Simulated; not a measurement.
The parent structure is CdGeAs2 in the chalcopyrite structure (space group I-42d, No. 122).

```xyz
8
Lattice="-3.0238 3.0238 5.7442 3.0238 -3.0238 5.7442 3.0238 3.0238 -5.7442" Properties=species:S:1:pos:R:3 pbc="T T T"
Cd     0.0000     0.0000     0.0000
Cd     0.0000     3.0238     2.8721
Ge     0.0000     0.0000     5.7442
Ge     3.0238     0.0000     2.8721
As     1.3503     1.5119     7.1802
As     1.5119    -1.3503     4.3081
As     1.6735     1.5119     1.4360
As     1.5119     4.3741    -1.4360
```

Cartesian axes are those of the cell as printed.

Level of theory: PBE, PAW, 420 eV (no spin-orbit coupling).

Before the change:

The shortest interatomic distance comes out as 2.484 Å.

Modification: uniaxial strain ε_xx = −3.00 %, all other strain components held at zero; the atoms relax in the strained cell.

### Question
How does this affect the largest internal atomic displacement?

### Answer
The largest internal atomic displacement comes out as 0.017 Å.

### Question
Predict the new shortest interatomic distance.

### Answer
The shortest interatomic distance falls by 0.026 Å to 2.458 Å.

### Question
What does the calculation give for the stress after the change?

### Answer
The stress (xx, yy, zz, yz, xz, xy; compression positive) amounts to (2.47, 1.33, 1.38, 0.00, 0.00, 0.00) GPa.

Stability against distortions was not tested.
